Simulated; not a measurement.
One Al atom replaced by Li at boundaries of Al (fcc). One solute atom a bicrystal cell (high coverage), four sites within some 2 Å of a boundary against the site farthest from both (some 4 to 5 Å); the lowest of the four is given, negative where the solute is drawn in.

Candidates: Σ11 (113) [1-10] symmetric tilt; Σ3 (112) [1-10] symmetric tilt; Σ5 (310) [001] symmetric tilt. Scalar-relativistic, no spin-orbit coupling.

Order them by segregation energy (lowest first) at the level the program with PBE.

Σ5 (310) [001] symmetric tilt (-0.21 eV), Σ11 (113) [1-10] symmetric tilt (-0.071 eV), Σ3 (112) [1-10] symmetric tilt (0.030 eV)
